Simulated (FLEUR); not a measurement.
## Short convergence ladders for the (001) slab of MoSi2 (cut from a parent of space group no. 139; 6 atoms in the cell)

```yaml
crystal:
  lattice:
    - [3.19395, 0.00000, 0.00000]
    - [0.00000, 3.19395, 0.00000]
    - [0.00000, 0.00000, 20.48291]
  atoms:
    - { symbol: Si, position: [0.50000, 0.50000, 0.65825] }
    - { symbol: Si, position: [0.00000, 0.00000, 0.34175] }
    - { symbol: Mo, position: [0.00000, 0.00000, 0.59533] }
    - { symbol: Si, position: [0.00000, 0.00000, 0.46759] }
    - { symbol: Si, position: [0.50000, 0.50000, 0.53241] }
    - { symbol: Mo, position: [0.50000, 0.50000, 0.40466] }
```

Base method: PBE, all-electron FLAPW (FLEUR, film geometry), scalar-relativistic valence.

Base settings: Kmax = 3.6 1/bohr; GmaxXC = 14.4 1/bohr; xcFunctional = pbe; jspins = 1; l_soc = F; mode = hist; fermiSmearingEnergy = 0.00367493 Htr; mesh (inpgen div1-3) = 5 5 1; inpgen gamma flag = false; Gmax = 14.4 1/bohr.

**The basis cutoff**

Moved along: Gmax, GmaxXC.

The mesh stays at the base's, so the ladder's end is converged at best in this setting alone.

Only quantities that move along the ladder and can be compared are tabulated.

```csv
Kmax,free energy less the last step's (meV/atom),largest difference of a force vector from the last step's (eV/Å)
2.55 1/bohr,1795.59,0.375
2.79 1/bohr,744.08,0.269
3.01 1/bohr,301.05,0.081
3.32 1/bohr,103.72,0.057
3.6 1/bohr,32.40,0.022
3.94 1/bohr,7.49,0.008
4.41 1/bohr,0.00,0.000
```

Coarsest Kmax that holds the forces within 0.02 eV/Å of the last step, with all finer ones: 3.94 1/bohr; the step before is off by 0.022 eV/Å.

Coarsest Kmax that holds the free energy within 5 meV/atom: not settled: the last two steps still differ by 7.5 meV/atom, over half the tolerance, so the ladder does not show it.

**The setting dTilda**

The mesh stays at the base's, so the ladder's end is converged at best in this setting alone.

Only quantities that move along the ladder and can be compared are tabulated.

| dTilda | free energy less the last step's (meV/atom) | largest difference of a force vector from the last step's (eV/Å) |
|---|---|---|
| 18.57 bohr | 51.10 | 0.251 |
| 19.57 bohr | 9.53 | 0.004 |
| 20.57 bohr | 6.90 | 0.005 |
| 21.57 bohr | 3.52 | 0.002 |
| 23.57 bohr | 0.00 | 0.000 |

Coarsest dTilda that holds the forces within 0.02 eV/Å of the last step, with all finer ones: 19.57 bohr; the step before is off by 0.25 eV/Å.

Coarsest dTilda that holds the free energy within 5 meV/atom: not settled: the last two steps still differ by 3.5 meV/atom, over half the tolerance, so the ladder does not show it.

On the base run: the starting cell has typed, rounded lattice constants, without a prior relaxation at this level. The slab is cut from that crystal, and its faces are unrelaxed. Its lattice was rescaled by up to half a per cent. Spin polarisation is off. Values depend on the basis (sphere radii, cutoffs, local orbitals), which need not be converged.
